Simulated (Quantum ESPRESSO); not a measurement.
Output of a Quantum ESPRESSO run (abridged):

```
     Message from routine setup:
     using ibrav=0 with symmetry is DISCOURAGED, use correct ibrav instead
     G-vector sticks info
     --------------------
     sticks:   dense  smooth     PW     G-vecs:    dense   smooth      PW
     Sum        2083    1663    475                62871    45143    6855

     bravais-lattice index     =            0
     lattice parameter (alat)  =      12.3210  a.u.
     unit-cell volume          =    1322.5907 (a.u.)^3
     number of atoms/cell      =            4
     number of atomic types    =            2
     number of electrons       =        39.00
     number of Kohn-Sham states=           24
     kinetic-energy cutoff     =      40.0000  Ry
     charge density cutoff     =     200.0000  Ry
     scf convergence threshold =      1.0E-10
     mixing beta               =       0.7000
     number of iterations used =            8  plain     mixing
     Exchange-correlation= SLA  PZ   NOGX NOGC
                           (   1   1   0   0   0   0   0)

     crystal axes: (cart. coord. in units of alat)
               a(1) = (   0.000000   0.707107   0.707107 )
               a(2) = (   0.707107   0.000000   0.707107 )
               a(3) = (   0.707107   0.707107   0.000000 )

     reciprocal axes: (cart. coord. in units 2 pi/alat)
               b(1) = ( -0.707107  0.707107  0.707107 )
               b(2) = (  0.707107 -0.707107  0.707107 )
               b(3) = (  0.707107  0.707107 -0.707107 )

     ./k_lda_v1.4.uspp.F.UPF
     Pseudo is Ultrasoft + core correction, Zval =  9.0
     Using radial grid of  841 points,  6 beta functions with:
     Q(r) pseudized with  6 coefficients,  rinner =    1.500   1.500   1.500
                                                       1.500   1.500

     ./cd_lda_v1.uspp.F.UPF
     Pseudo is Ultrasoft + core correction, Zval = 12.0
     Using radial grid of  889 points,  6 beta functions with:
     Q(r) pseudized with  6 coefficients,  rinner =    1.000   1.000   1.000
                                                       1.000   1.000

     atomic species   valence    mass     pseudopotential
     K                 9.00    39.09830     K ( 1.00)
     Cd               12.00   112.41400     Cd( 1.00)

     48 Sym. Ops., with inversion, found

   Cartesian axes

     site n.     atom                  positions (alat units)
         1        K      tau(   1) = (   0.3535534   0.3535534   0.3535534  )
         2        K      tau(   2) = (   1.0606602   1.0606602   1.0606602  )
         3        K      tau(   3) = (   0.7071068   0.7071068   0.7071068  )
         4        Cd     tau(   4) = (   0.0000000   0.0000000   0.0000000  )

     number of k points=     8  Gaussian smearing, width (Ry)=  0.0037
                       cart. coord. in units 2pi/alat
        k(    1) = (   0.0000000   0.0000000   0.0000000), wk =   0.0312500
        k(    2) = (   0.1767767   0.1767767  -0.1767767), wk =   0.2500000
        k(    3) = (  -0.3535534  -0.3535534   0.3535534), wk =   0.1250000
   [... 5 lines left out ...]

     Dense  grid:    62871 G-vectors     FFT dimensions: (  60,  60,  60)

     Smooth grid:    45143 G-vectors     FFT dimensions: (  50,  50,  50)

     Initial potential from superposition of free atoms

     starting charge      36.9916, renormalised to      39.0000

     negative rho (up, down):  2.302E-02 0.000E+00

     Self-consistent Calculation

     iteration #  1     ecut=    40.00 Ry     beta= 0.70
     Davidson diagonalization with overlap
     ethr =  1.00E-02,  avg # of iterations =  4.8

     negative rho (up, down):  2.094E-02 0.000E+00

     total energy              =    -285.16481770 Ry
     estimated scf accuracy    <       0.71024440 Ry

     iteration #  2     ecut=    40.00 Ry     beta= 0.70
     Davidson diagonalization with overlap
     ethr =  1.82E-03,  avg # of iterations =  2.2

     negative rho (up, down):  2.194E-02 0.000E+00

     total energy              =    -285.35538843 Ry
     estimated scf accuracy    <       0.03972292 Ry

     iteration #  3     ecut=    40.00 Ry     beta= 0.70
     Davidson diagonalization with overlap
     ethr =  1.02E-04,  avg # of iterations = 10.0

     negative rho (up, down):  2.183E-02 0.000E+00

     total energy              =    -285.38029259 Ry
     estimated scf accuracy    <       0.00771031 Ry

   [... 7 blocks of this kind left out ...]

     iteration # 11     ecut=    40.00 Ry     beta= 0.70
     Davidson diagonalization with overlap
     ethr =  8.85E-12,  avg # of iterations =  9.1

     negative rho (up, down):  2.194E-02 0.000E+00

     total energy              =    -285.38273820 Ry
     estimated scf accuracy    <          2.2E-10 Ry

     iteration # 12     ecut=    40.00 Ry     beta= 0.70
     Davidson diagonalization with overlap
     ethr =  5.70E-13,  avg # of iterations = 10.5

     negative rho (up, down):  2.194E-02 0.000E+00

     End of self-consistent calculation

          k = 0.0000 0.0000 0.0000 (  5673 PWs)   bands (ev):

   -28.4807 -28.1194 -28.1146 -12.1703 -12.1703 -12.1703 -11.8207 -11.8207
   -11.8207 -11.7706 -11.7706 -11.7706  -5.0893  -5.0893  -5.0893  -5.0832
    -5.0832  -0.5824   4.1235   4.2478   4.2478   4.2478   5.7948   5.7949

          k = 0.1768 0.1768-0.1768 (  5654 PWs)   bands (ev):

   -28.4804 -28.1188 -28.1154 -12.1735 -12.1735 -12.1711 -11.8123 -11.8123
   -11.8063 -11.7855 -11.7760 -11.7760  -5.0905  -5.0892  -5.0892  -5.0826
    -5.0826  -0.3267   2.7763   4.1470   4.1470   4.9775   5.5410   5.5411

   [... 6 blocks of this kind left out ...]

     the Fermi energy is     3.2784 ev

!    total energy              =    -285.38273820 Ry
     estimated scf accuracy    <          9.6E-11 Ry
     smearing contrib. (-TS)   =      -0.00113731 Ry
     internal energy E=F+TS    =    -285.38160089 Ry

     The total energy is F=E-TS. E is the sum of the following terms:
     one-electron contribution =    -142.84586794 Ry
     hartree contribution      =      83.00680008 Ry
     xc contribution           =     -65.27884399 Ry
     ewald contribution        =    -160.26368904 Ry

     convergence has been achieved in  12 iterations

     negative rho (up, down):  2.194E-02 0.000E+00

     Forces acting on atoms (cartesian axes, Ry/au):

     atom    1 type  1   force =     0.00000000   -0.00000000    0.00000000
   [... zero for the other atoms too ...]

     Total force =     0.000000     Total SCF correction =     0.000000

     negative rho (up, down):  2.194E-02 0.000E+00
          total   stress  (Ry/bohr**3)                   (kbar)     P=      -14.90
  -0.00010126   0.00000000  -0.00000000          -14.90        0.00       -0.00
   0.00000000  -0.00010126  -0.00000000            0.00      -14.90       -0.00
  -0.00000000  -0.00000000  -0.00010126           -0.00       -0.00      -14.90

   JOB DONE.
```

Task: What input produced this log?

Result: Other spellings and defaults could give the same log, and not every line can be read from it. The input that was run (DFT, LDA (PZ), plane waves, GBRV 1.5 ultrasoft (LDA) pseudopotentials):

```fortran
&control
    calculation = 'scf'
    prefix = 'k3cd'
    outdir = './tmp/'
    pseudo_dir = './'
    tprnfor = .true.
    tstress = .true.
/
&system
    ibrav = 0
    nat = 4
    ntyp = 2
    ecutwfc = 40
    ecutrho = 200
    occupations = 'smearing'
    smearing = 'gaussian'
    degauss = 0.0036749
/
&electrons
    conv_thr = 1e-10
/
ATOMIC_SPECIES
K     39.0983  k_lda_v1.4.uspp.F.UPF
Cd   112.4140  cd_lda_v1.uspp.F.UPF
CELL_PARAMETERS bohr
   0.0000000000     8.7122799414     8.7122799414
   8.7122799414     0.0000000000     8.7122799414
   8.7122799414     8.7122799414     0.0000000000
ATOMIC_POSITIONS crystal
K     0.2500000000    0.2500000000    0.2500000000
K     0.7500000000    0.7500000000    0.7500000000
K     0.5000000000    0.5000000000    0.5000000000
Cd    0.0000000000    0.0000000000    0.0000000000
K_POINTS automatic
4 4 4  0 0 0
```

The starting cell comes from a database of computed structures (which also holds hypothetical and non-ambient phases and stackings), without a prior relaxation at this level.
